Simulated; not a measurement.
# Ge₃Si (I4/mmm, No. 139; start mp-1187004): properties by level of theory

```tsv
level (code)	lattice constant a (Å)	c axis length (Å)
LDA	3.842	…
PBE	…	…
PBE-D3(BJ)	3.904	9.279
r²SCAN	3.772	10.286
r²SCAN+rVV10	3.768	10.174
```

Question: Complete the blanks.

Answer: 
- LDA, c axis length (Å): 9.386
- PBE, lattice constant a (Å): 3.954
- PBE, c axis length (Å): 9.470

Caveats: the relaxation could not lower the start's symmetry, so the cell can be a saddle point above a distorted one (LDA, PBE, PBE-D3(BJ), r²SCAN, r²SCAN+rVV10). With PBE-D3(BJ), an interatomic distance lies near a switch of the dispersion term, which can move the cell. The program's density-functional and Hartree–Fock values are scalar-relativistic unless marked +SOC, with PAW data made under PBE.

Computed values are for the static lattice.

A start named mp-… is a Materials Project structure, which can be a computed phase never made.
